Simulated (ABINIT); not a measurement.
## ABINIT run on LiLaO3 (Pm-3m, 5 atoms in the cell): self-consistent single point

Method of the run: PBEsol, norm-conserving pseudopotentials (PseudoDojo nc-sr-04 PBEsol standard) (plane waves; ABINIT).

The input file:

```
# LiLaO3, PseudoDojo nc-sr-04 PBEsol standard
pp_dirpath "./"
pseudos "Li.upf, La.upf, O.upf"
acell 3*1.0 Angstrom
rprim
         3.8226300000    0.0000000000    0.0000000000
         0.0000000000    3.8226300000    0.0000000000
         0.0000000000    0.0000000000    3.8226300000
natom 5
ntypat 3
znucl 3 57 8
typat 1 2 3 3 3
xcart
         1.9113150000    1.9113150000    1.9113150000
         0.0000000000    0.0000000000    0.0000000000
         1.9113150000    1.9113150000    0.0000000000
         0.0000000000    1.9113150000    1.9113150000
         1.9113150000    0.0000000000    1.9113150000
      Angstrom
ecut 55 Ha
ixc -116133
occopt 3
tsmear 0.1 eV
nband 22
kptopt 1
ngkpt 6 6 6
nshiftk 1
shiftk 0 0 0
nstep 100
tolvrs 1.0e-11
prtwf 0
prtden 0
enunit 1
```

Log, with long lists cut:

```
 Symmetries : space group Pm -3 m (#221); Bravais cP (primitive cubic)

 -outvars: echo values of preprocessed input variables --------
            acell      1.8897261329E+00  1.8897261329E+00  1.8897261329E+00 Bohr
             ecut      5.50000000E+01 Hartree
           enunit           1
              ixc     -116133
         kptrlatt        6    0    0      0    6    0      0    0    6
          kptrlen      4.33423428E+01
            natom           5
            nband          22
            ngfft          50      50      50
             nkpt          20
            nstep         100
             nsym          48
           ntypat           3
           occopt           3
            rprim      3.8226300000E+00  0.0000000000E+00  0.0000000000E+00
                       0.0000000000E+00  3.8226300000E+00  0.0000000000E+00
                       0.0000000000E+00  0.0000000000E+00  3.8226300000E+00
          spgroup         221
           tolvrs      1.00000000E-11
           tsmear      3.67493254E-03 Hartree
            typat      1  2  3  3  3
             xred      5.0000000000E-01  5.0000000000E-01  5.0000000000E-01
                       0.0000000000E+00  0.0000000000E+00  0.0000000000E+00
                       5.0000000000E-01  5.0000000000E-01  0.0000000000E+00
                       0.0000000000E+00  5.0000000000E-01  5.0000000000E-01
                       5.0000000000E-01  0.0000000000E+00  5.0000000000E-01
            znucl        3.00000   57.00000    8.00000

== DATASET  1 ==================================================================

 Real(R)+Recip(G) space primitive vectors, cartesian coordinates (Bohr,Bohr^-1):
 R(1)=  7.2237238  0.0000000  0.0000000  G(1)=  0.1384328  0.0000000  0.0000000
 R(2)=  0.0000000  7.2237238  0.0000000  G(2)=  0.0000000  0.1384328  0.0000000
 R(3)=  0.0000000  0.0000000  7.2237238  G(3)=  0.0000000  0.0000000  0.1384328
 Unit cell volume ucvol=  3.7694970E+02 bohr^3
 Angles (23,13,12)=  9.00000000E+01  9.00000000E+01  9.00000000E+01 degrees

 getcut: wavevector=  0.0000  0.0000  0.0000  ngfft=  50  50  50
         ecut(hartree)=     55.000   => boxcut(ratio)=   2.07330

12 -116133 1 -1 1944                          pspcod,pspxc,lmax,lloc,mmax
     nproj     2     2     0     0

12 -116133 3 -1 1812                          pspcod,pspxc,lmax,lloc,mmax
     nproj     2     2     2     2

12 -116133 2 -1 936                           pspcod,pspxc,lmax,lloc,mmax
     nproj     2     2     1     0

   1.61219915E+03                                ecore*ucvol(ha*bohr**3)

_setup2: Arith. and geom. avg. npw (full set) are    7344.468    7344.451

--- !BeginCycle
solver: {iscf: 7, nstep: 100, nline: 4, wfoptalg: 0, }
tolerances: {tolvrs: 1.00E-11, }
...

     iter   Etot(hartree)      deltaE(h)  residm     vres2
 ETOT  1  -91.621290222049    -9.162E+01 1.276E-01 1.299E+03
 ETOT  2  -91.682158844343    -6.087E-02 1.982E-01 8.483E+02
 ETOT  3  -91.835824837095    -1.537E-01 4.598E-02 1.426E+01
 ETOT  4  -91.838852606945    -3.028E-03 8.397E-02 2.566E+00
 ETOT  5  -91.839200477301    -3.479E-04 1.869E-02 2.306E-01
 ETOT  6  -91.839279082372    -7.861E-05 2.900E-02 4.391E-03
   [... 29 lines left out ...]
 ETOT 36  -91.839303592720    -1.563E-13 1.112E-04 1.055E-10
 ETOT 37  -91.839303592721    -1.378E-12 7.965E-05 4.365E-10
 ETOT 38  -91.839303592721     6.395E-13 1.022E-04 9.144E-10
 ETOT 39  -91.839303592717     3.396E-12 7.644E-05 4.820E-11
 ETOT 40  -91.839303592721    -3.794E-12 9.562E-05 1.649E-13

 At SCF step   40       vres2   =  1.65E-13 < tolvrs=  1.00E-11 =>converged.

 Cartesian components of stress tensor (hartree/bohr^3)
  sigma(1 1)=  2.69421015E-04  sigma(3 2)=  0.00000000E+00
  sigma(2 2)=  2.69421015E-04  sigma(3 1)=  0.00000000E+00
  sigma(3 3)=  2.69421015E-04  sigma(2 1)=  0.00000000E+00

 ----iterations are completed or convergence reached----

 reduced coordinates (array xred) for    5 atoms
       0.500000000000      0.500000000000      0.500000000000
       0.000000000000      0.000000000000      0.000000000000
       0.500000000000      0.500000000000      0.000000000000
       0.000000000000      0.500000000000      0.500000000000
       0.500000000000      0.000000000000      0.500000000000
 cartesian forces (eV/Angstrom) at end:
    1     -0.00000000000000    -0.00000000000000    -0.00000000000000
    2     -0.00000000000000    -0.00000000000000    -0.00000000000000
    3     -0.00000000000000    -0.00000000000000    -0.00000000000000
    4     -0.00000000000000    -0.00000000000000    -0.00000000000000
    5     -0.00000000000000    -0.00000000000000    -0.00000000000000
 frms,max,avg= 0.0000000E+00 0.0000000E+00   0.000E+00  0.000E+00  0.000E+00 e/A
 length scales=  1.889726132886  1.889726132886  1.889726132886 bohr
              =  1.000000000000  1.000000000000  1.000000000000 angstroms
 Fermi (or HOMO) energy (eV) =   5.20073   Average Vxc (eV)= -11.64185
 Eigenvalues (   eV  ) for nkpt=  20  k points:
 kpt#   1, nband= 22, wtk=  0.00463, kpt=  0.0000  0.0000  0.0000 (reduced coord)
 -35.74140  -25.04073  -11.55378  -10.13920  -10.13920   -8.52819   -8.52819   -8.52819
   2.24442    2.24442    2.24442    4.05492    4.05492    4.05492    5.54911    5.54911
   5.54911    8.95804    8.95804    9.95212   10.08985   10.15388
 prteigrs : prtvol=0 or 1, do not print more k-points.

--- !EnergyTerms
comment             : Components of total free energy in Hartree
kinetic             :  4.63129774332803E+01
hartree             :  1.35511943065895E+01
xc                  : -2.22494778332877E+01
Ewald energy        : -7.57966714661973E+01
psp_core            :  4.27696098447483E+00
local_psp           : -4.96990863289218E+01
non_local_psp       : -8.22808986076353E+00
internal            : -9.18321927648257E+01
'-kT*entropy'       : -7.11082789548373E-03
total_energy        : -9.18393035927212E+01
total_energy_eV     : -2.49907454349661E+03
band_energy         : -6.66658655612551E+00
...

-Cartesian components of stress tensor (GPa)         [Pressure= -7.9266E+00 GPa]
- sigma(1 1)=  7.92663860E+00  sigma(3 2)=  0.00000000E+00
- sigma(2 2)=  7.92663860E+00  sigma(3 1)=  0.00000000E+00
- sigma(3 3)=  7.92663860E+00  sigma(2 1)=  0.00000000E+00

 Calculation completed.
```

The run converged in 40 iterations. It is without spin polarisation. Counting Li⁺, La³⁺ and O²⁻, the O 2p bands lack two electrons per cell, so a magnetic state with holes on oxygen could lie lower; none was tried.

The starting cell comes from a database of computed structures (which also holds hypothetical and non-ambient phases and stackings), without a prior relaxation at this level. With a pressure of about -8 GPa the cell is away from its equilibrium volume at this level.

Cost on one core of a shared machine: roughly 9 min.
